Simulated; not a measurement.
DFT, PBE, plane waves, the program's default PAW files: fcc Cu, atoms displaced, 4 atoms. Basis and mesh were picked for this test and aren't claimed converged.

```
Property                                                 Value
-----------------------------  -------------------------------
cell                           3.62, 3.62, 3.62 Å; 90, 90, 90°
distance to the nearest atom                    2.51 to 2.53 Å
task                                              single point
k mesh                                                10×10×10
hamiltonian.xc                                             pbe
kind of files                                              paw
scf.occupations.method                             fermi_dirac
scf.occupations.width                                   0.1 eV
output.forces                                             true
accuracy                                      medium (default)
basis.precision                                 auto (default)
basis.xc_grid                                      2 (default)
scf.eigensolver.kind                            auto (default)
scf.mixing.algorithm                            auto (default)
scf.mixing.preconditioner                       auto (default)
scf.convergence.dr2_threshold                  1e-07 (default)
scf.lower_state_search                         light (default)
k-points after symmetry                                    504
bands at the start                                          43
electrons                                                   76
plane waves at Γ                                           925
cutoff (eV)                                                420
FFT grid                                              25×25×25
symmetry operations                                          1
```

It runs on a single node (Arm Neoverse V2, 96 cores on 1 socket, no SMT, 1 L3 cache group; 94 cores' worth of CPU time may be used).

Each set of copies ran two to five times on the otherwise empty node; times are medians from launch to the last exit. Processes are pinned to neighbouring cores unless said otherwise. The times hold for this build (release build for Arm (Neoverse V2), one process with threads). Scratch files lie in a memory file system.

Ways to fill 88 cores (the node offers 329 GiB):
- 4 copies of 22 threads, --max-ram 61440MiB
- 88 threads, --max-ram 200GiB
- 2 copies of 44 threads, --max-ram 122880MiB
- 11 copies of 8 threads, --max-ram 21504MiB
- 8 copies of 11 threads, --max-ram 30720MiB

**Question.** Many such jobs are to be run on this machine. Which way of sharing its cores gives the most finished jobs an hour?

**Answer.** 11 copies of 8 threads, --max-ram 21504MiB: 3500 jobs an hour; within 8 % of it: 8 copies of 11 threads, --max-ram 30720MiB; 4 copies of 22 threads, --max-ram 61440MiB. At the low end 88 threads, --max-ram 200GiB gives 2300. The best is the narrowest job tried, and narrower ones have no timing here. One job is done soonest with 88 threads, --max-ram 200GiB (1.5 s against 11 s).

```json
[
 {"way": "11 copies of 8 threads, --max-ram 21504MiB", "time till all copies end": "11 s", "jobs an hour": "3500", "memory in all, scratch files included": "8.1 GiB"},
 {"way": "8 copies of 11 threads, --max-ram 30720MiB", "time till all copies end": "8.3 s", "jobs an hour": "3500", "memory in all, scratch files included": "6.2 GiB"},
 {"way": "4 copies of 22 threads, --max-ram 61440MiB", "time till all copies end": "4.3 s", "jobs an hour": "3300", "memory in all, scratch files included": "3.6 GiB"},
 {"way": "2 copies of 44 threads, --max-ram 122880MiB", "time till all copies end": "2.4 s", "jobs an hour": "2900", "memory in all, scratch files included": "2.3 GiB"},
 {"way": "88 threads, --max-ram 200GiB", "time till all copies end": "1.5 s", "jobs an hour": "2300", "memory in all, scratch files included": "1.7 GiB"}
]
```

Keys are those of the program.
